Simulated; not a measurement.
Start from Cr in the bcc (W type) structure (space group Im-3m, No. 229; a = 2.829 Å; non-magnetic).

The other end (x = 1) is Mo in the bcc (W type) structure (space group Im-3m, No. 229): 15.64 Å³/atom, gap zero.

Level of theory: r2SCAN (PAW; 500 eV plane waves; no spin-orbit coupling).

Before the change:

```
Item                            Result
-----------------------------  -------
Shortest interatomic distance  2.450 Å
```

Perturbation: a fraction x = 0.333 of the Cr sites is given to Mo, ordered in a cell of 3 atoms (starting symmetry P-3m1) and fully relaxed.

Starting cell:

```
Cr2Mo
1.0
   -1.47215     1.47215     1.47215
   -2.94431    -2.94431     0.00000
    2.94431     0.00000     2.94431
Mo Cr
1 2
Direct
  0.00000   0.00000   0.00000
  0.66667   0.33333   0.66667
  0.33333   0.66667   0.33333
```

What does the calculation give for the mixing energy after the change?

The mixing energy is +0.10 eV/atom (to 0.01 eV only: unlike meshes or grids).

Predict the new shortest interatomic distance.

The shortest interatomic distance rises by 0.094 Å, from 2.450 Å to 2.544 Å.

Predict the new deviation of the volume from the linear.

The deviation of the volume from the linear (Vegard-type) interpolation is +0.9 %.

These are small ordered cells, not random alloys; other orderings at the same x differ. Stability against distortions was not tested. Starting moments died away, wholly or in part, for x(Mo) = 0.333, 3 atoms, P-3m1 and the base; another magnetic solution may exist. All final runs are without spin polarisation. Real Cr is antiferromagnetic at low temperature and ambient pressure, an order that this cell doesn't hold.
